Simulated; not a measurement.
A self-consistent single point of YHg2 (P6/mmm, 3 atoms in the cell) with the unnamed code.

Level of theory: PBEsol, PAW files made with PBE (plane waves; the unnamed code).

The change in words: lattice scaled by 0.98. Reference geometry:
```xyz
3
Lattice="4.8015 0.0000 0.0000 -2.4008 4.1582 0.0000 0.0000 0.0000 3.4346" Properties=species:S:1:pos:R:3 pbc="T T T"
Y      0.0000     0.0000     0.0000
Hg     0.0000     2.7722     1.7173
Hg     2.4008     1.3861     1.7173
```

Reference input (self-consistent single point, DFT, PBEsol, plane waves, PAW files made with PBE): basis.ecutwfc = 420 eV; kpoints.mp_grid.grid = 9 9 11; hamiltonian.xc = pbesol; hamiltonian.pseudopotentials = {kind: paw} (the program's default PAW files); scf.occupations.method = fermi_dirac; scf.occupations.width = 0.136 eV. This run's input differs from it in these lines:

```diff
@@ -3,5 +3,5 @@
   lattice:
-    - [4.801532, 0.000000, 0.000000]
-    - [-2.400766, 4.158249, 0.000000]
-    - [0.000000, 0.000000, 3.434643]
+    - [4.705501, 0.000000, 0.000000]
+    - [-2.352751, 4.075084, 0.000000]
+    - [0.000000, 0.000000, 3.365950]
   atoms:
```

Log, with long lists cut:

```
SCF iter   1: F=—  HF=-31140.294451 eV  |F-HF|=—  |Δ(HF+E_count)|=         —  Δρ=1.06e-1  dr2=1.57e1  ethr=3.10e-3  ⟨swp⟩=4.7  Hψ=7427  notcnv=0
all-band conjugate gradients solve this SCF's bands
preconditioner: auto → Kerker (q_TF=auto, 2.623 Å⁻¹)
SCF iter   2: F=—  HF=-31137.248042 eV  |F-HF|=—  |Δ(HF+E_count)|=    3.05e0  Δρ=3.72e-2  dr2=2.36e0  ethr=3.10e-3  ⟨swp⟩=3.0  Hψ=5268  notcnv=0
   [... lines left out ...]
SCF iter   5: F=—  HF=-31136.641789 eV  |F-HF|=—  |Δ(HF+E_count)|=   1.03e-3  Δρ=5.33e-4  dr2=1.69e-4  ethr=1.09e-5  ⟨swp⟩=2.1  Hψ=3320  notcnv=0
SCF iter   6: F=—  HF=-31136.641806 eV  |F-HF|=—  |Δ(HF+E_count)|=   1.64e-5  Δρ=1.67e-4  dr2=2.91e-5  ethr=3.31e-7  ⟨swp⟩=2.4  Hψ=3121  notcnv=0
SCF iter   7: F=—  HF=-31136.641804 eV  |F-HF|=—  |Δ(HF+E_count)|=   2.05e-6  Δρ=3.11e-5  dr2=7.65e-7  ethr=5.71e-8  ⟨swp⟩=2.0  Hψ=3155  notcnv=0
SCF iter   8: F=-31136.641803 eV  HF=-31136.641804 eV  |F-HF|=1.08e-8  |Δ(HF+E_count)|=   8.12e-8  Δρ=6.74e-6  dr2=3.63e-8  ethr=1.96e-10  ⟨swp⟩=5.6  Hψ=9206  notcnv=0
SCF 1 converged in 8 iterations: F = -31136.641803 eV  dr2 = 3.63e-8
Free energy (F): -31136.641803 eV
Internal energy: -31136.540689 eV  (E = F + TS)
E sigma→0 (E₀):  -31136.591246 eV
Entropy (-TS):   -0.101115 eV (-33.705 meV/atom)
Fermi energy:    16.599725 eV
--- Forces (eV/Å), atoms counted from 1 ---
  atom   1  Y      0.00000000    -0.00000000    -0.00000000
   [... zero for the other atoms too ...]
--- Stress (GPa, compression-positive) ---
        8.320447      -0.000000       0.000000
       -0.000000       8.320447       0.000000
        0.000000       0.000000       4.544874
  P = ⅓ Tr σ = 7.0619 GPa (70.619 kbar)
  The stress holds the Pulay correction. Without it, at fixed plane waves, as pw.x and ABINIT print it: P = 7.0211 GPa
```

The run converged in 8 iterations. Against the reference run the free energy goes up by 32.2 meV/atom and the pressure goes from 0.99 to 7.06 GPa.

The starting cell comes from a database of computed structures (which also holds hypothetical and non-ambient phases and stackings), without a prior relaxation at this level. Its lattice was rescaled by a random factor within 2.5 % of one. For this run, on top of that: lattice scaled by 0.98. With a pressure of about 7 GPa the cell is away from its equilibrium volume at this level. The unnamed code's pressure includes its estimate of the finite-basis (Pulay) stress.

Keys are those of the unnamed code.
